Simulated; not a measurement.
A geometry from early in the relaxation of a constructed model of the (000-1) surface of 4H silicon carbide, C-terminated, (√3x√3)R30° In adatom at T4 (bottom of the slab: 3 H on 3 bottom sites).

```yaml
crystal:
  lattice:
    - [4.64113, 2.67956, 0.00000]
    - [-4.64113, 2.67956, 0.00000]
    - [0.00000, 0.00000, 28.00000]
  atoms:
    - { symbol: Si, position: [0.00000, 0.33333, 0.34379] }
    - { symbol: Si, position: [0.33333, 0.00000, 0.34379] }
    - { symbol: Si, position: [0.66667, 0.66667, 0.34379] }
    - { symbol: C, position: [0.00000, 0.00000, 0.36644] }
    - { symbol: C, position: [0.33333, 0.66667, 0.36644] }
    - { symbol: C, position: [0.66667, 0.33333, 0.36644] }
    - { symbol: Si, position: [0.00000, 0.00000, 0.43430] }
    - { symbol: Si, position: [0.33333, 0.66667, 0.43429] }
    - { symbol: Si, position: [0.66667, 0.33333, 0.43429] }
    - { symbol: C, position: [0.00000, 0.66651, 0.45687] }
    - { symbol: C, position: [0.33349, 0.33349, 0.45687] }
    - { symbol: C, position: [0.66651, 0.00000, 0.45687] }
    - { symbol: Si, position: [0.00000, 0.66290, 0.52507] }
    - { symbol: Si, position: [0.33710, 0.33710, 0.52507] }
    - { symbol: Si, position: [0.66290, 0.00000, 0.52507] }
    - { symbol: C, position: [0.00000, 0.00000, 0.54540] }
    - { symbol: C, position: [0.33333, 0.66667, 0.54870] }
    - { symbol: C, position: [0.66667, 0.33333, 0.54870] }
    - { symbol: Si, position: [0.00000, 0.00000, 0.61311] }
    - { symbol: Si, position: [0.33333, 0.66667, 0.61751] }
    - { symbol: Si, position: [0.66667, 0.33333, 0.61751] }
    - { symbol: C, position: [0.00000, 0.32709, 0.63668] }
    - { symbol: C, position: [0.32709, 0.00000, 0.63668] }
    - { symbol: C, position: [0.67291, 0.67291, 0.63668] }
    - { symbol: H, position: [0.00000, 0.33343, 0.29049] }
    - { symbol: H, position: [0.33343, 0.00000, 0.29049] }
    - { symbol: H, position: [0.66657, 0.66657, 0.29049] }
    - { symbol: In, position: [0.00000, 0.00000, 0.70210] }
```

Set-up: 28 atoms, 11.7 Å thick at the start with caps and adatoms (thin: gaps and levels are the slab's own); mesh 6x6x1; 0.025 eV smearing; dipole correction on; one frame; start symmetry kept, larger cells not searched; no spin, no spin-orbit, no U.

### Question
Which of the free atoms feel forces over three tenths of the largest in PBE, and what are they? Held atoms (counted from 1): 1, 2, 3, 4, 5, 6.

### Answer


```
atom  Fx (eV/Å)    Fy     Fz
----  ---------  ----  -----
Si20       0.00  0.00   1.15
Si21       0.00  0.00   1.15
Si19       0.00  0.00  -0.66
C17        0.00  0.00  -0.54
C18        0.00  0.00  -0.54
```
